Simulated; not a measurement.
## ZrO2 under a change: tensor shear ε_xy = +0.41 %

Start from ZrO$_{2}$ (space group Pca2_1, No. 29; a = 5.257 Å, b = 5.050 Å, c = 5.070 Å). Axes: x, y, z lie along a, b, c of the conventional cell.

The change: tensor shear ε_xy = +0.41 % (engineering shear γ = 0.0082), atoms relaxed at fixed cell.

Level of theory: DFT with PBEsol, PAW potentials and a 420 eV plane-wave cutoff, no spin-orbit coupling. k-mesh 5×5×5 (Γ-centred); smearing 0.05 eV (Fermi–Dirac).

| quantity | base | changed | shift |
|---|---|---|---|
| volume per atom | 11.22 Å³ | 11.22 Å³ | 0.00 Å³ |
| space group | Pca2_1 (No. 29) | P2_1 (No. 4) | – |
| shortest interatomic distance | 2.035 Å | 2.032 Å | -0.0025 Å |
| energy relative to the base (free energy F) | 0 meV/atom | +0.3 meV/atom | +0.3 meV/atom |
| pressure (mean of the normal stresses, compression positive) | -0.01 GPa | 0.01 GPa | +0.013 GPa |
| band gap | 3.86 eV | 3.86 eV | 0.00 eV |
| gap character | – | indirect, Γ → Y₂ | – |
| valence-band top at Γ (three highest levels, from the VBM) | 0.00, -0.11, -0.25 eV | 0.00, -0.11, -0.25 eV | – |
| stress (xx, yy, zz, yz, xz, xy; compression positive) | – | (0.01, 0.01, 0.00, 0.00, 0.00, -1.01) GPa | – |

The cells carry an imposed strain or load. No phonon test of stability was made. This is not the structure that ZrO2 has at room temperature and ambient pressure. Labels are those of the standard path for the cell's own space group.
